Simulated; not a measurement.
Input:

```
KNbO3
1.0
    3.99231     0.00000     0.00000
    0.00000     3.99231     0.00000
    0.00000     0.00000     4.22503
K Nb O
1 1 3
Cartesian
  1.99615   1.99615   2.14169
  0.00000   0.00000   0.10366
  1.99615   0.00000   4.10870
  0.00000   1.99615   4.10870
  0.00000   0.00000   1.93688
```

Level of theory: PBE, rigid bands (plane waves, PAW, scalar-relativistic). Condition of this run: functional PBE, cell relaxed with it. Cell: cell and atoms relaxed with PBE.

Question: Predict the electron conductivity mass (n e² τ/σ) at 300 K, by direction if it differs.

Answer: 0.30 (x), 0.30 (y), 19.2 (z) mₑ.

Question: And the band gap?

Answer: 1.60 eV at this level; semilocal functionals usually fall short of the measured gap.

Rigid bands, one relaxation time for all states, no polarons. Spin-orbit coupling is left out; where it splits the top of the valence band it changes the hole mass and lowers the gap by about a third of the splitting.
